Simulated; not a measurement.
# What isotropic strain −0.50 % does to Mg2Sn

The reference is Mg₂Sn (space group Fm-3m, No. 225; a = 6.8176 Å; relaxed with 0.1 eV smearing).

One thing is altered: an isotropic linear strain of −0.50 %, atoms relaxed at fixed cell.

The values are results of PBE/PAW, no spin-orbit coupling, not measurements. k-mesh 15×15×15 (Γ-centred); smearing 0.1 eV (Fermi–Dirac).

```tsv
quantity	base	changed	shift
volume per atom	26.41 Å³	26.01 Å³	-0.394 Å³
shortest interatomic distance	2.952 Å	2.937 Å	-0.015 Å
energy relative to the base (free energy F)	0 meV/atom	+0.8 meV/atom	+0.8 meV/atom
pressure	0.0 GPa	0.6 GPa	+0.6 GPa
band gap	zero	zero	–
```

Stability against distortions was not tested.
